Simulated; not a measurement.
Li on monolayer 1H MoS2, one in a 3x3 cell, energies for each (79.0 Å²). Energies are against an atom of bcc Li, without zero-point or thermal terms; each row is named by its start.

Method: PBE (plane waves to 420 eV, PAW).

Set-up: 28 atoms; mesh 2x2x1; 0.01 eV smearing; dipole correction on; 1 atoms held, the rest relaxed; each run with such symmetry as its start has; spin-polarised, no spin-orbit, no U, no dispersion correction.

A negative adsorption energy means that the adsorbate is more stable on the surface than in its reference. Starts that drift may end in the same place. Heights count from the host atoms within 0.3 Å of the top one. The mesh is coarse for the electron that Li gives to the sheet's conduction band: it doesn't settle the sign of adsorption energies this near zero, and the moments, zeros included, depend on it.

```
starting site            E_ads (eV)  height (Å)  nearest host atom (Å)  bonded to  change of the vacuum step (eV)  lateral drift (Å)  moment (μB)
-----------------------  ----------  ----------  ---------------------  ---------  ------------------------------  -----------------  -----------
top S                          0.67        2.21                 S 2.26          S                           -1.93                0.0          0.7
over Mo at depth 1.6 Å        -0.14        1.42                 S 2.35   Mo + 3 S                           -1.35                0.0          0.0
hollow S-S-S                   0.01        1.45                 S 2.36        3 S                           -1.42                0.0          0.0
bridge S-S (span 3.2 Å)       -0.14        1.42                 S 2.35   Mo + 3 S                           -1.34                0.9          0.0
```
